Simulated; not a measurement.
Structure of amorphous Si$_{64}$ (periodic cell):

```yaml
crystal:
  lattice:
    - [10.52387, -0.17012, 0.15613]
    - [-0.17012, 10.62181, -0.18863]
    - [0.15613, -0.18863, 11.61454]
  atoms:
    - { symbol: Si, position: [0.84774, 0.52034, 0.05849] }
    - { symbol: Si, position: [0.02473, 0.83966, 0.99002] }
    - { symbol: Si, position: [0.66289, 0.28483, 0.35522] }
    - { symbol: Si, position: [0.65244, 0.49882, 0.40880] }
    - { symbol: Si, position: [0.98379, 0.11624, 0.59462] }
    - { symbol: Si, position: [0.85638, 0.57674, 0.46405] }
    - { symbol: Si, position: [0.51798, 0.06135, 0.10594] }
    - { symbol: Si, position: [0.09631, 0.74461, 0.64839] }
    - { symbol: Si, position: [0.32232, 0.35791, 0.67613] }
    - { symbol: Si, position: [0.88661, 0.32800, 0.96267] }
    - { symbol: Si, position: [0.48030, 0.06380, 0.79123] }
    - { symbol: Si, position: [0.28126, 0.15368, 0.37424] }
    - { symbol: Si, position: [0.61403, 0.51693, 0.10167] }
    - { symbol: Si, position: [0.70375, 0.30460, 0.84262] }
    - { symbol: Si, position: [0.87608, 0.24467, 0.29424] }
    - { symbol: Si, position: [0.60576, 0.88549, 0.76168] }
    - { symbol: Si, position: [0.47989, 0.19930, 0.26791] }
    - { symbol: Si, position: [0.77491, 0.86615, 0.63287] }
    - { symbol: Si, position: [0.67667, 0.82285, 0.29473] }
    - { symbol: Si, position: [0.95845, 0.40167, 0.67109] }
    - { symbol: Si, position: [0.65231, 0.17711, 0.52683] }
    - { symbol: Si, position: [0.16088, 0.14857, 0.01245] }
    - { symbol: Si, position: [0.35525, 0.53375, 0.29102] }
    - { symbol: Si, position: [0.30067, 0.98592, 0.07554] }
    - { symbol: Si, position: [0.52993, 0.19616, 0.94533] }
    - { symbol: Si, position: [0.43786, 0.37702, 0.16191] }
    - { symbol: Si, position: [0.71229, 0.96789, 0.46143] }
    - { symbol: Si, position: [0.77472, 0.64202, 0.64618] }
    - { symbol: Si, position: [0.27492, 0.98024, 0.75419] }
    - { symbol: Si, position: [0.21428, 0.97728, 0.26531] }
    - { symbol: Si, position: [0.39147, 0.83757, 0.27382] }
    - { symbol: Si, position: [0.90741, 0.07326, 0.41060] }
    - { symbol: Si, position: [0.62403, 0.50236, 0.76012] }
    - { symbol: Si, position: [0.18320, 0.35045, 0.40757] }
    - { symbol: Si, position: [0.90160, 0.97024, 0.11441] }
    - { symbol: Si, position: [0.19142, 0.67236, 0.25045] }
    - { symbol: Si, position: [0.56219, 0.63095, 0.27697] }
    - { symbol: Si, position: [0.98251, 0.93147, 0.69018] }
    - { symbol: Si, position: [0.28975, 0.76026, 0.74438] }
    - { symbol: Si, position: [0.12868, 0.28674, 0.59734] }
    - { symbol: Si, position: [0.25523, 0.43724, 0.86279] }
    - { symbol: Si, position: [0.53793, 0.61068, 0.93161] }
    - { symbol: Si, position: [0.06284, 0.32334, 0.83295] }
    - { symbol: Si, position: [0.67510, 0.78752, 0.93142] }
    - { symbol: Si, position: [0.47890, 0.75160, 0.63383] }
    - { symbol: Si, position: [0.30631, 0.04505, 0.55303] }
    - { symbol: Si, position: [0.99774, 0.92418, 0.28973] }
    - { symbol: Si, position: [0.95620, 0.60746, 0.74598] }
    - { symbol: Si, position: [0.33701, 0.30095, 0.99305] }
    - { symbol: Si, position: [0.31076, 0.50969, 0.50164] }
    - { symbol: Si, position: [0.31647, 0.64901, 0.91320] }
    - { symbol: Si, position: [0.46102, 0.18465, 0.62926] }
    - { symbol: Si, position: [0.21884, 0.77600, 0.06274] }
    - { symbol: Si, position: [0.08547, 0.00228, 0.86331] }
    - { symbol: Si, position: [0.52435, 0.53821, 0.57965] }
    - { symbol: Si, position: [0.68115, 0.91159, 0.10948] }
    - { symbol: Si, position: [0.80437, 0.23144, 0.66759] }
    - { symbol: Si, position: [0.20437, 0.70018, 0.46844] }
    - { symbol: Si, position: [0.98262, 0.57632, 0.21401] }
    - { symbol: Si, position: [0.95110, 0.18604, 0.10214] }
    - { symbol: Si, position: [0.98531, 0.42755, 0.35915] }
    - { symbol: Si, position: [0.88212, 0.73536, 0.32508] }
    - { symbol: Si, position: [0.38330, 0.84903, 0.47881] }
    - { symbol: Si, position: [0.87616, 0.68519, 0.92545] }
```

Method: PBE, scalar-relativistic without spin-orbit coupling (plane waves to 420 eV, PAW). Neutral PBE cell, relaxed on one k-point at (1/4, 1/4, 1/4); sampling for pressure and energy: a 2×2×2 Γ-centred mesh; Fermi-Dirac width 0.05 eV; no spin polarisation.

The cell was made by melting and quenching with the CHGNet potential and then relaxed with DFT. The hot cell started wider than the set density and was brought back towards it in steps. It is the lowest in DFT energy of 2 quenches. It is a model cell: composition and starting density were chosen by hand, and all elements were melted together. No dispersion term was used. A short ab initio anneal came between quench and relaxation. Its density started from a set value of 2.29 and ended at 2.30 g/cm³. The quench (nominally 58 K/ps over its main leg) was far faster than any real one, so the model tends to hold more defects than a real film. One small periodic cell is one sample of the glass; other quenches scatter about these values. Volume and shape were free in the relaxation.

Q: Give the pressure, the energy against reference phases and the spacing of the highest filled and lowest empty levels.

A: 
Pressure on a 2×2×2 Γ-centred mesh: 0.15 GPa
Largest force and stress component on that mesh (the relaxation ran on one k-point at (1/4, 1/4, 1/4)): 0.17 eV/Å and 0.3 GPa
Energy relative to silicon (lowest mix at this level among the phases computed, not always the ambient ones): 0.263 eV/atom
Gap on a 2×2×2 Γ-centred mesh (PBE): within the smearing (under twice its width)

Q: At PBE and the zone centre, how localised are the states just below and above the Fermi level (participation number: the atoms over which a state spreads)?

A: The highest filled state is spread over 26.1 atoms' worth, largest on Si43, with weights by element (charge in smoothed Voronoi cells) Si 1.00. The lowest empty state is spread over 27.0 atoms' worth, largest on Si31, with weights by element (charge in smoothed Voronoi cells) Si 1.00.

On the 2×2×2 mesh the levels at the Fermi energy are partly filled, while at the zone centre alone the highest filled and lowest empty levels lie 0.47 eV apart. A closed spacing in one fast-quenched cell at PBE doesn't show the material to be a metal.

Neighbours within Si-Si 2.68 Å count as bonded.

A PBE run started with 1 μB on atoms that lack a bond or may hold spare charge lost its moments; other starts weren't tried.
